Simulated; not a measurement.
**SrHfO3 (I4/mcm, No. 140, 10 atoms in the cell; start mp-3721; a measured phase of this formula has another space group)**

Calculation: PBEsol (plane waves, PAW).

Run with plane-wave cutoff 520 eV, 8×8×8 k mesh, Fermi–Dirac smearing 0.01 eV, scalar-relativistic PAW data made under PBE.

Cell (relaxed at this level):

```cif
data_Hf4O12Sr4
_chemical_formula_sum 'Sr4 Hf4 O12'
_space_group_name_H-M_alt 'I4/mcm'
_space_group_IT_number 140
_space_group_name_Hall '-I 4 2c'
_cell_length_a 5.71443
_cell_length_b 5.71443
_cell_length_c 8.27155
_cell_angle_alpha 90.000
_cell_angle_beta 90.000
_cell_angle_gamma 90.000
loop_
_atom_site_label
_atom_site_type_symbol
_atom_site_symmetry_multiplicity
_atom_site_Wyckoff_symbol
_atom_site_fract_x
_atom_site_fract_y
_atom_site_fract_z
_atom_site_occupancy
Sr1 Sr 4 b 0.00000 0.50000 0.25000 1
Hf1 Hf 4 c 0.00000 0.00000 0.00000 1
O1 O 8 h 0.30746 0.19254 0.00000 1
O2 O 4 a 0.00000 0.00000 0.25000 1
```
(The calculation used a cell of 10 atoms; values per cell refer to that cell.)

```json
{
 "band_gap": "4.09 eV (on the SCF k mesh)"
}
```

Note: the relaxation could not lower the start's symmetry, so the cell can be a saddle point above a distorted one.

Spin–orbit coupling is not included.

Computed values are for the static lattice.

It cost roughly 3 core-minutes of CPU time.

A start named mp-… is a Materials Project structure, which need not be a measured phase.
